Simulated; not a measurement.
Results of rVV10 (plane waves, PAW) for rock-salt LaN.

Run with plane-wave cutoff 520 eV, 12×12×12 k mesh, Fermi–Dirac smearing 0.01 eV, scalar-relativistic PAW data made under PBE.

Computed at the level's own relaxed cell.

Q: Estimate the bulk modulus, volume per atom and lattice constant a that the calculation returns.

A: 
- bulk modulus = 122 GPa
- volume per atom = 19.04 Å³/atom
- lattice constant a = 5.341 Å

Spin–orbit coupling is not included.

The computed numbers hold no vibrational or temperature effects.

It cost roughly 50 core-seconds of CPU time.
